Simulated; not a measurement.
A 32-atom cell of Cl on the Ag site in fcc Ag, charge 0, off equilibrium (a step of a relaxation). The numbers are results of PBE, PAW (plane waves to 420 eV), not measurements. 6×6×6 shifted k-points, no spin polarisation. The relaxation began from host sites. No random moves were made, so the site's symmetry is held.

```
32
Lattice="8.297 0.000 0.000 0.000 8.297 0.000 0.000 0.000 8.297" Properties=species:S:1:pos:R:3 pbc="T T T"
Cl     0.000     0.000     0.000
Ag     0.000     2.074     2.074
Ag     2.074     0.000     2.074
Ag     2.074     2.074     0.000
Ag     0.000     0.000     4.148
Ag     0.000     2.074     6.223
Ag     2.074     0.000     6.223
Ag     2.074     2.074     4.148
Ag     0.000     4.148     0.000
Ag     0.000     6.223     2.074
Ag     2.074     4.148     2.074
Ag     2.074     6.223     0.000
Ag     0.000     4.148     4.148
Ag     0.000     6.223     6.223
Ag     2.074     4.148     6.223
Ag     2.074     6.223     4.148
Ag     4.148     0.000     0.000
Ag     4.148     2.074     2.074
Ag     6.223     0.000     2.074
Ag     6.223     2.074     0.000
Ag     4.148     0.000     4.148
Ag     4.148     2.074     6.223
Ag     6.223     0.000     6.223
Ag     6.223     2.074     4.148
Ag     4.148     4.148     0.000
Ag     4.148     6.223     2.074
Ag     6.223     4.148     2.074
Ag     6.223     6.223     0.000
Ag     4.148     4.148     4.148
Ag     4.148     6.223     6.223
Ag     6.223     4.148     6.223
Ag     6.223     6.223     4.148
```

Which atoms (counted from 1) feel the largest forces, and how much energy is released by the end of this relaxation?


| atom | Fx | Fy | Fz | size (eV/Å) |
|---|---|---|---|---|
| Ag2 | 0.00 | 0.19 | 0.19 | 0.27 |
| Ag3 | 0.19 | 0.00 | 0.19 | 0.27 |
| Ag4 | 0.19 | 0.19 | 0.00 | 0.27 |
| Ag6 | 0.00 | 0.19 | -0.19 | 0.27 |
| Ag7 | 0.19 | 0.00 | -0.19 | 0.27 |
| Ag14 | 0.00 | -0.19 | -0.19 | 0.27 |
| Ag12 | 0.19 | -0.19 | 0.00 | 0.27 |
| Ag10 | 0.00 | -0.19 | 0.19 | 0.27 |
| Ag28 | -0.19 | -0.19 | 0.00 | 0.27 |
| Ag23 | -0.19 | 0.00 | -0.19 | 0.27 |
| Ag19 | -0.19 | 0.00 | 0.19 | 0.27 |
| Ag20 | -0.19 | 0.19 | 0.00 | 0.27 |
Relaxation lowers the energy by 0.075 eV.
